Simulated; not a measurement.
The parent structure is Au in the fcc (Cu type) structure (space group Fm-3m, No. 225; a = 4.1241 Å). Axes: x, y, z lie along the cube axes.

Structures relaxed with r2SCAN, no spin-orbit coupling.

Base:

Simulated powder pattern, Co Kα, λ = 1.79026 Å (kinematic, ideal powder, no thermal factors, no anomalous dispersion; the 8 strongest lines at most, above 2 %, up to 2θ = 90°):

```
2θ (°)  I/Imax (%)    hkl
------  ----------  -----
44.16          100  (111)
51.46           49  (200)
75.75           33  (220)
```

One thing is altered: biaxial strain −1.01 %, plane normal [001], relaxed out of plane (Cartesian); in-plane vectors clamped, the third vector and the atoms free.

After the change:

Simulated powder pattern, Co Kα, λ = 1.79026 Å (kinematic, ideal powder, no thermal factors, no anomalous dispersion; the 8 strongest lines at most, above 2 %, up to 2θ = 90°):

| 2θ (°) | I/Imax (%) | hkl |
|---|---|---|
| 44.20 | 100 | (111) |
| 50.45 | 17 | (002) |
| 52.02 | 32 | (200) |
| 75.39 | 22 | (202) |
| 76.66 | 11 | (220) |

The indices refer to the base's conventional cell; one index is shown for lines that coincide. The space group is now I4/mmm (No. 139).

Stability against distortions was not tested.
